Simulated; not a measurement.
Carrier properties of CsPbBr3 under load (space group Pm-3m)

Input:

```
CELL_PARAMETERS angstrom
      5.39360     0.00000     0.00000
      0.00000     5.39360     0.00000
      0.00000     0.00000     5.39360
ATOMIC_POSITIONS crystal
  Cs 0.00000 0.00000 0.00000
  Pb 0.50000 0.50000 0.50000
  Br 0.50000 0.50000 0.00000
  Br 0.00000 0.50000 0.50000
  Br 0.50000 0.00000 0.50000
```

The numbers are results of PBEsol with spin-orbit coupling, rigid bands (plane waves, PAW), not measurements. Condition of this run: hydrostatic pressure 10 GPa (the target of the relaxation). Cell: cell and atoms relaxed with PBEsol, then loaded as said.

* **band gap**: 0.80 eV
* **electron conductivity mass (300 K, dilute)**: 0.21 mₑ
* **hole conductivity mass (300 K, dilute)**: 0.20 mₑ
* **effective density of states N_c (300 K)**: 1.5e19 cm⁻³
* **effective density of states N_v (300 K)**: 2.3e19 cm⁻³
* **density-of-states mass, electrons**: 0.71 mₑ
* **density-of-states mass, holes**: 0.94 mₑ
* **Seebeck coefficient, n-type 1e19 cm⁻³, 300 K**: -260 μV/K
* **best n-type power factor at 300 K for τ = 10 fs (best axis; densities from 1e16 to 1e21 cm⁻³ tried, whether or not they can be reached)**: 11.5 μW/(cm·K²) at 3e19 cm⁻³
* **Seebeck coefficient, p-type 1e19 cm⁻³, 300 K**: 293 μV/K
* **best p-type power factor at 300 K for τ = 10 fs (best axis; densities from 1e16 to 1e21 cm⁻³ tried, whether or not they can be reached)**: 19.1 μW/(cm·K²) at 1e20 cm⁻³

Rigid bands; masses and Seebeck coefficients take one relaxation time τ for all states and one kind of carrier; polarons and phonon drag are left out.

CsPbBr3 under load (space group Pm-3m): a high-temperature phase held by its symmetry. PBEsol with spin-orbit coupling puts the gaps of lead halides far too low, and compression of the cubic phase narrows them further, so the band edges here are probably inverted: gap, masses and Seebeck coefficients may differ strongly from the real crystal's.
